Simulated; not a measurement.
# Response to strain in Ga2Au

Base system: Ga$_{2}$Au (space group Pnma, No. 62; a = 7.0173 Å, b = 3.6616 Å, c = 8.1817 Å; a cell from a computed database, its experimental status unchecked). Axes: x, y, z lie along a, b, c of the conventional cell.

Strains are applied to the cell and any free atomic positions relax; under biaxial strain the out-of-plane vector relaxes too.

Calculations: Kohn–Sham DFT with the PBEsol functional, run with PAW and 420 eV plane waves, spin-orbit coupling left out.

Notes on the quantities. pressure: mean of the normal stresses, compression positive.

```json
[
 {"case": "base", "pressure": "0.0 GPa", "space group": "Pnma (No. 62)", "volume per atom": "17.52 Å³"},
 {"case": "biaxial strain −0.46 %, plane normal [001], relaxed out of plane", "pressure": "0.2 GPa", "space group": "Pnma (No. 62)", "volume per atom": "17.46 Å³"},
 {"case": "biaxial strain +3.46 %, plane normal [001], relaxed out of plane", "pressure": "-1.5 GPa", "space group": "Pnma (No. 62)", "volume per atom": "18.02 Å³"},
 {"case": "uniaxial strain ε_xx = −2.71 %", "pressure": "2.6 GPa", "space group": "Pnma (No. 62)", "volume per atom": "17.04 Å³"},
 {"case": "tensor shear ε_yz = −0.43 %", "pressure": "0.0 GPa", "space group": "P2_1/c (No. 14)", "volume per atom": "17.52 Å³"}
]
```

Without a gap, meshes like the base's 6×10×5 leave anisotropic stresses uncertain by several tenths of a GPa, and small strain energies with them. No phonon test of stability was made.
